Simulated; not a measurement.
Cell and atoms of amorphous silicon nitride (Si$_{30}$N$_{40}$): The frame is taken from the quench, at a set temperature of 300 K (mean kinetic temperature of the stretch 333 K), run with the CHGNet potential and a short-range wall. N atoms were pushed apart under 1.9 Å during the dynamics, to hinder bonds among them. The volume is set by the preparation, not predicted. It is a model cell: composition and starting density were chosen by hand, and all elements were melted together. The stretch lasted under a few ps.

```
CELL_PARAMETERS angstrom
      9.12290     0.00000     0.00000
      0.00000     9.12290     0.00000
      0.00000     0.00000     9.12290
ATOMIC_POSITIONS crystal
  Si 0.74750 0.70439 0.85406
  Si 0.36515 0.48124 0.34123
  Si 0.07249 0.63501 0.87341
  Si 0.45285 0.25222 0.59479
  Si 0.76728 0.18476 0.79182
  Si 0.52522 0.75254 0.68044
  Si 0.68517 0.69521 0.42811
  Si 0.95420 0.07981 0.04359
  Si 0.17978 0.60454 0.17083
  Si 0.57310 0.44089 0.79788
  Si 0.28361 0.54568 0.62812
  Si 0.28678 0.80394 0.41864
  Si 0.94993 0.91872 0.80067
  Si 0.85587 0.43540 0.59445
  Si 0.25540 0.10209 0.79828
  Si 0.34499 0.32406 0.03522
  Si 0.21261 0.91065 0.97728
  Si 0.95160 0.71971 0.37595
  Si 0.91022 0.22223 0.34885
  Si 0.71021 0.98954 0.25607
  Si 0.55177 0.97957 0.94971
  Si 0.05502 0.34721 0.84432
  Si 0.46513 0.12298 0.31138
  Si 0.64520 0.39478 0.35050
  Si 0.87341 0.51530 0.11196
  Si 0.75736 0.81113 0.10128
  Si 0.15485 0.29254 0.53792
  Si 0.14496 0.01816 0.31079
  Si 0.61818 0.27557 0.05183
  Si 0.67784 0.00710 0.57178
  N  0.29997 0.67013 0.29198
  N  0.37112 0.99128 0.90613
  N  0.62279 0.60401 0.73965
  N  0.50447 0.40277 0.96784
  N  0.94121 0.20229 0.90957
  N  0.08734 0.19264 0.38218
  N  0.22348 0.26416 0.90693
  N  0.13593 0.01756 0.12426
  N  0.27744 0.17082 0.62019
  N  0.93014 0.72771 0.78633
  N  0.35317 0.71904 0.58858
  N  0.74583 0.64349 0.03479
  N  0.59844 0.91713 0.12904
  N  0.61283 0.82799 0.53992
  N  0.46411 0.30750 0.39450
  N  0.00121 0.48860 0.97367
  N  0.84992 0.61928 0.50318
  N  0.46047 0.20435 0.13908
  N  0.88311 0.91076 0.99561
  N  0.12833 0.95525 0.81340
  N  0.63076 0.07203 0.39345
  N  0.16574 0.52676 0.76241
  N  0.00897 0.33846 0.64670
  N  0.27395 0.43878 0.16701
  N  0.86217 0.10144 0.21116
  N  0.84405 0.02252 0.67924
  N  0.61043 0.83840 0.83622
  N  0.66390 0.12778 0.94683
  N  0.32188 0.98930 0.36090
  N  0.43559 0.42535 0.66122
  N  0.79494 0.80865 0.29779
  N  0.58481 0.14125 0.67111
  N  0.22490 0.45520 0.48091
  N  0.09409 0.85061 0.41299
  N  0.17516 0.72567 0.00821
  N  0.79245 0.33580 0.44286
  N  0.57031 0.56135 0.36058
  N  0.99990 0.59366 0.24001
  N  0.74447 0.38001 0.17575
  N  0.74122 0.37609 0.75274
```

These are PBE, scalar-relativistic without spin-orbit coupling (plane waves to 420 eV, PAW) values and carry that method's errors. Sampling: the zone centre alone; Fermi-Dirac width 0.02 eV; no spin polarisation.

Question: What static pressure (without the ions' kinetic part) does the frame have on this sampling and cutoff?

Answer: 2.75 GPa

Question: What forces act on the atoms?

Answer: 
| atom | Fx | Fy | Fz |
|---|---|---|---|
| Si1 | -0.61 | -1.42 | -1.99 |
| Si2 | -1.14 | 1.49 | -0.98 |
| Si3 | 0.33 | 0.05 | 0.62 |
| Si4 | -0.65 | 0.95 | 0.53 |
| Si5 | 0.55 | -1.01 | -0.22 |
| Si6 | -1.22 | -0.61 | 1.45 |
| Si7 | -0.26 | -0.54 | 0.56 |
| Si8 | 1.39 | -1.43 | 2.24 |
| Si9 | -0.41 | 0.72 | -2.67 |
| Si10 | -2.48 | 0.63 | -1.72 |
| Si11 | 1.57 | -0.34 | 1.98 |
| Si12 | -0.60 | 0.12 | 0.93 |
| Si13 | -1.91 | -1.30 | -0.06 |
| Si14 | -0.81 | 0.22 | 1.01 |
| Si15 | 0.09 | 0.99 | 0.05 |
| Si16 | -0.58 | 0.52 | 0.92 |
| Si17 | -0.35 | -1.58 | 2.18 |
| Si18 | 2.59 | -0.02 | -0.05 |
| Si19 | -1.50 | 0.33 | -1.29 |
| Si20 | 2.22 | 1.28 | 0.96 |
| Si21 | -0.01 | -0.59 | -0.33 |
| Si22 | 1.18 | 1.22 | 1.18 |
| Si23 | -2.47 | 0.05 | 0.15 |
| Si24 | -0.12 | -0.35 | -2.04 |
| Si25 | -0.06 | 0.14 | -0.65 |
| Si26 | 0.96 | -1.01 | -1.00 |
| Si27 | -0.60 | -1.04 | -0.57 |
| Si28 | -0.57 | -0.74 | 0.10 |
| Si29 | -0.27 | 0.81 | 1.26 |
| Si30 | -0.63 | 0.43 | 1.68 |
| N31 | 1.46 | 0.09 | 1.65 |
| N32 | -0.05 | 0.21 | 0.10 |
| N33 | 1.12 | 2.12 | 0.19 |
| N34 | 1.57 | 0.02 | -1.36 |
| N35 | -1.07 | 0.50 | -1.45 |
| N36 | -0.40 | 0.17 | 0.57 |
| N37 | -0.17 | -1.41 | -1.04 |
| N38 | -1.36 | 0.76 | -1.69 |
| N39 | 0.39 | -0.12 | 0.26 |
| N40 | -1.32 | 0.51 | 0.00 |
| N41 | 0.35 | 0.97 | 0.32 |
| N42 | 0.65 | -0.84 | -0.13 |
| N43 | 0.39 | -0.74 | -0.52 |
| N44 | 1.31 | 1.32 | -1.49 |
| N45 | 1.51 | -1.68 | 0.61 |
| N46 | -0.94 | -1.40 | -0.25 |
| N47 | -0.73 | -0.38 | -0.16 |
| N48 | 0.51 | -1.40 | 0.44 |
| N49 | -0.18 | 0.80 | -0.68 |
| N50 | 0.42 | 1.48 | -0.23 |
| N51 | -0.15 | 0.00 | -0.18 |
| N52 | 0.09 | 0.48 | 0.84 |
| N53 | -0.77 | -0.68 | 0.58 |
| N54 | 0.48 | -0.53 | 0.48 |
| N55 | -0.91 | 0.11 | 1.72 |
| N56 | -1.70 | 1.21 | -0.21 |
| N57 | -0.52 | 1.99 | 0.40 |
| N58 | 1.18 | 2.02 | -0.66 |
| N59 | 3.01 | 0.88 | -0.18 |
| N60 | 1.23 | -0.74 | 1.57 |
| N61 | -0.98 | 0.64 | -0.11 |
| N62 | 0.16 | -0.48 | -1.00 |
| N63 | 0.28 | -0.25 | -2.59 |
| N64 | -0.97 | -0.03 | -0.61 |
| N65 | 0.42 | -0.01 | 0.56 |
| N66 | 1.98 | -1.13 | 1.39 |
| N67 | -0.57 | 0.46 | 0.80 |
| N68 | -0.98 | 0.00 | -0.32 |
| N69 | -0.77 | -1.11 | -1.00 |
| N70 | 2.40 | -1.76 | -0.85 |
(forces in eV/Å)
